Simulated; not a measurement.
**Effect of Rh on a Mo site, symmetric start on Mo**

The reference is an 8-atom supercell of Mo in the bcc (W type) structure (space group Im-3m, No. 229; a = 3.151 Å) at its relaxed geometry.

Perturbation: a neutral Rh on a Mo site, symmetric start, atoms relaxed at fixed cell.

Calculations: r2SCAN, PAW, 500 eV (no spin-orbit coupling), earlier PAW set. Γ-centred 8×8×8 mesh, Fermi–Dirac width 0.05 eV.

The largest displacement of a host atom from its site in the perfect cell amounts to 0.00 Å and the mean distance from the defect site to its nearest host atoms is still 2.73 Å. Symmetry forces this: in this small cell every atom sits on a site where the force vanishes by symmetry, so the neighbours could not relax. It does not show that Rh leaves the Mo lattice around it undistorted.

Final structure:

```xyz
8
Lattice="-3.1509 3.1509 3.1509 3.1509 -3.1509 3.1509 3.1509 3.1509 -3.1509" Properties=species:S:1:pos:R:3 pbc="T T T"
Rh     0.0000     0.0000     0.0000
Mo     1.5754     1.5754    -1.5754
Mo     1.5754    -1.5754     1.5754
Mo     3.1509     0.0000     0.0000
Mo    -1.5754     1.5754     1.5754
Mo     0.0000     3.1509     0.0000
Mo     0.0000     0.0000     3.1509
Mo     1.5754     1.5754     1.5754
```

Cost of the whole job for the changed cell (relaxation, final SCF and bands): very roughly 2.1 core-minutes.

The cell is small, so the values are those of an ordered compound at a high defect concentration; dilute-limit values will differ. The defect started on the symmetric site and kept its symmetry, so it may sit on a saddle. All final runs are without spin polarisation. The defect cell is not spin-polarised.
